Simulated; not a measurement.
Reference: SnS₂ (P-3m1), PBEsol+D3BJ, rigid bands (plane waves, PAW, scalar-relativistic); axes and stresses refer to this cell.

```xyz
3
Lattice="3.6260 0.0000 0.0000 -1.8130 3.1402 0.0000 0.0000 0.0000 5.5742" Properties=species:S:1:pos:R:3 pbc="T T T"
Sn     0.0000     0.0000     0.0000
S      0.0000     2.0935     1.4738
S      1.8130     1.0467     4.1004
```

* **Seebeck coefficient, p-type 1e19 cm⁻³**: 401 μV/K
* **electron conductivity mass**: 0.34 mₑ
* **band gap**: 0.95 eV

Task: Change: functional PBE+D3BJ, cell and atoms relaxed with it. What happens to Seebeck coefficient, p-type 1e19 cm⁻³, electron conductivity mass, band gap?

Result: Seebeck coefficient, p-type 1e19 cm⁻³ grows to 444 μV/K; electron conductivity mass grows to 0.42 mₑ; band gap increases to 1.22 eV.

Masses are for dilute carriers at 300 K, harmonic means over directions unless an axis is named. Seebeck coefficients are for the stated density at 300 K, with one relaxation time for all states and whether or not that doping can be reached. Spin-orbit coupling is left out unless a row names it. 

PBEsol with a dispersion correction tends to overbind, so the cell can be several per cent short, in bad cases over ten, which usually narrows a gap: SnS2 (P-3m1).
